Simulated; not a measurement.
## A computed series for CdBr2: pressure series

The parent structure is CdBr₂ (space group P6_3mc, No. 186; a = 3.9803 Å, c = 12.5675 Å; layered, stacked along the Cartesian z axis).

Cell and atoms are relaxed at each pressure.

Method: r2SCAN+rVV10 (PAW, no spin-orbit coupling).

```csv
case,width of the top valence band,density,smallest direct gap,band gap,gap character
base,0.47 eV,5.24 g/cm³,3.45 eV,3.45 eV,direct at Γ
pressure 1.8 GPa,0.56 eV,5.60 g/cm³,3.48 eV,3.47 eV,–
pressure 4.2 GPa,0.67 eV,5.93 g/cm³,3.55 eV,3.51 eV,"indirect, k = (0.100, 0.100, 0) in the run's primitive reciprocal basis → Γ"
pressure 9 GPa,0.82 eV,6.42 g/cm³,3.68 eV,3.64 eV,"indirect, k = (0.100, 0.100, 0) in the run's primitive reciprocal basis → Γ"
pressure 18 GPa,1.02 eV,7.09 g/cm³,3.76 eV,3.63 eV,"indirect, Γ → M"
pressure 30 GPa,1.34 eV,7.78 g/cm³,3.51 eV,3.29 eV,"indirect, Γ → M"
pressure 45 GPa,1.73 eV,8.48 g/cm³,3.20 eV,2.83 eV,"indirect, Γ → M"
pressure 60 GPa,2.09 eV,9.07 g/cm³,2.90 eV,2.39 eV,"indirect, Γ → M"
```

Load acts through the strain it causes; cell and atoms are relaxed under it. Whether these cells are dynamically stable was not tested. Competing high-pressure phases were not computed.
